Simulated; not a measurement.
ZnTe under load (space group Imm2), the program with PBEsol with spin-orbit coupling, rigid bands. Condition of this run: uniaxial stress along [110] of -1 GPa (compression positive) (the target of the relaxation). Band gap 0.88 eV, N_c = 5.80e17 cm⁻³ and N_v = 5.98e18 cm⁻³ at 300 K, conductivity masses along y (a = (0.02, 3.06, 3.01) Å; b = (3.06, 0.02, 3.01) Å; c = (3.08, 3.08, 0.00) Å) of 0.0850 mₑ (electrons) and 0.406 mₑ (holes). Take k_BT = 0.02585 eV.

### Question
Find the intrinsic carrier density and the intrinsic Fermi level.

### Answer
n_i = √(N_c N_v) exp(−E_g/2k_BT) = 1.86e18 × exp(−17.02) = 7.6e10 cm⁻³. The level lies (k_BT/2) ln(N_v/N_c) = 30 meV from mid-gap (positive towards the conduction band). Each 0.1 eV added to the gap lowers n_i by a factor of 6.9.

### Question
What thermal injection velocity √(2k_BT/πm) limits a ballistic channel along the direction named?

### Answer
1.85e7 cm/s for electrons and 8.44e6 cm/s for holes, a ratio of √(m_h/m_e) = 2.19, for dilute carriers.

Rigid bands with the computed gap, which PBEsol puts far below the measured one of ZnTe, so the real n_i is many orders of magnitude lower; masses take one relaxation time for all states.
